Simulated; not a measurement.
Given:

```
PbTiO3
1.0
    3.98431     0.00000     0.00000
    0.00000     3.98431     0.00000
    0.00000     0.00000     3.89782
Pb Ti O
1 1 3
Direct
  0.00000   0.00000   0.00000
  0.50000   0.50000   0.50000
  0.00000   0.50000   0.50000
  0.50000   0.50000   0.00000
  0.50000   0.00000   0.50000
```

No spin polarisation.

Computed with DFT with r2SCAN, PAW potentials and a 500 eV plane-wave cutoff, no spin-orbit coupling, earlier PAW set. k-mesh 8×8×8 (Γ-centred); smearing 0.05 eV (Fermi–Dirac).

**Question.** Predict the band gap, hole mass and gap character.

**Answer.** The band gap is 1.85 eV and the hole mass comes out as 0.24 mₑ along k, 0.72 mₑ across (at X). The gap character is indirect, Z → Γ.

Spin-orbit coupling, missing from the scalar runs, can matter with Pb. The cells carry an imposed strain or load. Masses are band curvatures over ±0.01 Å⁻¹ around the edge. Along k means along the line from Γ to the band edge. Whether these cells are dynamically stable was not tested. All final runs are without spin polarisation. The cell was made from PbTiO₃ in the cubic perovskite structure (space group Pm-3m, No. 221) by this change: biaxial strain +1.24 %, plane normal [001], relaxed out of plane. Many cubic perovskites are stable only at high temperature; tilts and polar distortions were not tested. This is not the structure that PbTiO3 has at room temperature and ambient pressure.
